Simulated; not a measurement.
The reference is a 12-atom supercell of Mo in the bcc (W type) structure (space group Im-3m, No. 229; a = 3.151 Å) at its relaxed geometry.

Calculations: r2SCAN (plane waves to 500 eV, PAW, without spin-orbit coupling), earlier PAW set.

For the base:

| Property | Value |
|---|---|
| Pressure | 0.3 GPa |
| Mean distance from the defect site to its nearest host atoms | 273 pm |

It is then changed as follows: a neutral Ni on a Mo site, atoms relaxed at fixed cell, starting from a slightly rattled geometry.

Tabulated Pauling electronegativity and covalent radius: Mo 2.16, 1.54 Å; Ni 1.91, 1.24 Å.

Question: Estimate the effect on the largest displacement of a host atom from its site in the perfect cell.

Answer: The largest displacement of a host atom from its site in the perfect cell is 0.06 Å.

Question: Estimate the effect on the pressure.

Answer: The pressure drops by 6.1 GPa to -5.8 GPa.

Question: Estimate the effect on the mean distance from the defect site to its nearest host atoms.

Answer: The mean distance from the defect site to its nearest host atoms stays 273 pm.

The magnetic state is the one reached from the starting moments; the real material's order can differ, and small cells can't hold many antiferromagnetic ones. The cell is small, so the values are those of an ordered compound at a high defect concentration; dilute-limit values will differ. Seeded moments were not kept for Ni on a Mo site. Spin-polarised in the final run: Ni on a Mo site; the other runs are not. The defect cell is spin-polarised and ends with 0.0 μB.

The program is a code for electronic structure.
